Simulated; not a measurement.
TiC (rock salt; ideal stoichiometry), cell Ti32C32, with the crystal as the starting point, held near 7 GPa [in the run: it stayed crystalline; mean temperature 296 K (target 300 K)]; MD at a mean temperature of 296 K and a mean pressure of 6.8 GPa, 6.0 ps sampled (in preparation the cell's shape was held), k-points: one point, (1/4, 1/4, 1/4), no spin polarisation or spin-orbit coupling.

Prepared at the same level. The single k-point off the zone centre breaks the cell's symmetry and adds a spurious shear stress. Nuclei are classical, so zero-point motion is missing. On the run's last frame a denser k-mesh moved the forces by 0.107 eV/Å rms, the static pressure by -0.27 GPa and the free energy by -16 meV/atom, which is about how far such values are converged. Warnings of the run: stress scf threshold loose, symmetry auto disabled.

Question: Give the Ti-C-Ti angle; density; first peak of g(C-Ti); C-Ti-C angle; first peak of g(Ti-Ti) at the level PBE.

Answer: 
The Ti-C-Ti angle is mean 107°, spread 35°, most frequent near a right angle (straight angles raise the mean), the density is 4.98 g/cm³ and the first peak of g(C-Ti) is 2.15 Å, height 14.3. The C-Ti-C angle comes out as mean 107°, spread 35°, most frequent near a right angle too, and the first peak of g(Ti-Ti) is 3.05 Å, height 14.6.
